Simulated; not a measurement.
BN, carrier doping

Take BN (space group P6_3/mmc, No. 194; layered, stacked along the Cartesian z axis) as the base.

```cif
data_B2N2
_chemical_formula_sum 'B2 N2'
_space_group_name_H-M_alt 'P 1'
_space_group_IT_number 1
_cell_length_a 2.50432
_cell_length_b 2.50432
_cell_length_c 7.03541
_cell_angle_alpha 90.000
_cell_angle_beta 90.000
_cell_angle_gamma 120.000
loop_
_space_group_symop_operation_xyz
  'x, y, z'
loop_
_atom_site_label
_atom_site_type_symbol
_atom_site_fract_x
_atom_site_fract_y
_atom_site_fract_z
_atom_site_occupancy
B1 B 0.66667 0.33333 0.75000 1
B2 B 0.33333 0.66667 0.25000 1
N1 N 0.66667 0.33333 0.25000 1
N2 N 0.33333 0.66667 0.75000 1
```

Carriers are added at fixed cell with a uniform background; the Fermi–Dirac width is that of 300 K.

Level of theory: DFT with PBEsol, PAW potentials and a 420 eV plane-wave cutoff, spin-orbit coupling left out.

Notes on the quantities. Fermi level from band edge: Fermi level relative to the doped band's edge (positive inside the band; to 0.05 eV).

```json
[
 {"electron density (10^21 cm⁻³)": "1", "Fermi level from band edge (eV)": "0.15"},
 {"electron density (10^21 cm⁻³)": "1.5", "Fermi level from band edge (eV)": "?"},
 {"electron density (10^21 cm⁻³)": "2", "Fermi level from band edge (eV)": "0.25"},
 {"electron density (10^21 cm⁻³)": "10", "Fermi level from band edge (eV)": "0.50"}
]
```

Task: Fit E_F = C n^s, fitted as a line in log–log form (a parabolic band gives s = 2/3) to the rows shown and predict the withheld row.

Result: Least squares on the printed values gives C = 0.16 eV, s = 0.51 (largest residual 0.02 eV); this predicts 0.20 eV, and the run gives 0.20 eV, in agreement.

Carriers are added with a uniform compensating background; total energy and stress of such cells depend on the potential's zero and are not compared; many-body gap narrowing is missing at this level. No phonon test of stability was made. The base started in Pnma and relaxed to P6_3/mmc at this level. No dispersion term is included in the PBEsol runs.
